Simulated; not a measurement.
For ScAl3 (Pm-3m), PBEsol, DFPT electron-phonon coupling, linearised Boltzmann equation run with an electronic-structure code gives a transport coupling λ_tr = 0.201 and a Drude plasma energy ħω_p = 5.76 eV.

Problem. Estimate the resistivity at 300 K from the high-temperature formula ρ = 2π λ_tr k_B T / (ħ ε₀ ω_p²), and say how the full Boltzmann solution compares.

Solution. The scattering rate is 1/τ = 2π λ_tr k_B T/ħ = 4.96e13 s⁻¹ and ω_p = 8.75e15 s⁻¹, so ρ ≈ 7.32 μΩ·cm. The Boltzmann solution gives 6.45 μΩ·cm, 0.88 times the estimate; it lies lower because k_BT is not large against the phonon energies and the solution lets the distribution adjust.

A metal at this level (no band gap). Only scattering by harmonic phonons is included (no impurities, grain boundaries, electron-electron scattering or thermal expansion). Spin-orbit coupling is left out. Halving the electron mesh (20x20x20) moves the resistivity by up to 8 % at 300 K, the coupling by up to 4 %. Smearing 0.20 eV; phonons on a 4x4x4 q mesh, which this run doesn't test.

Structure: the known L1₂ (Cu3Au-type) phase of ScAl3, relaxed with PBEsol.
